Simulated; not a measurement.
## Mg3Sb2: Sb → Fe

The parent structure is Mg3Sb2 (space group P-3m1, No. 164; a = 4.567 Å, c = 7.247 Å).

Perturbation: full substitution Sb → Fe; the structure is relaxed again.

Computed with DFT with r2SCAN, PAW potentials and a 500 eV plane-wave cutoff, spin-orbit coupling left out. Settings: 12×12×9 k-points, 0.05 eV Fermi–Dirac smearing, for the changed cell.

```
quantity                                     base          changed        shift
-----------------------------  ------------------  ---------------  -----------
volume per atom                          26.18 Å³         18.90 Å³     -7.28 Å³
density                                4.01 g/cm³       3.24 g/cm³  -0.77 g/cm³
lattice parameter a                       4.567 Å          4.452 Å     -0.115 Å
c/a ratio                                   1.587            1.237       -0.350
space group                       P-3m1 (No. 164)  P-3m1 (No. 164)            –
shortest interatomic distance             2.819 Å          2.550 Å     -0.269 Å
band gap                                  0.61 eV             zero            –
magnetic state                 not spin-polarised    ferromagnetic            –
largest site moment                       0.00 μB          2.78 μB     +2.78 μB
```

Other magnetic orders, which the real material may have, were not ruled out. With Sb present, leaving out spin-orbit coupling can change the band edges. Whether these cells are dynamically stable was not tested. As relaxed here, Mg3Fe2 is a hypothetical phase, not in the database extracts checked. Mg3Fe2 changed shape or symmetry markedly on relaxing and may have left the parent's structure type.
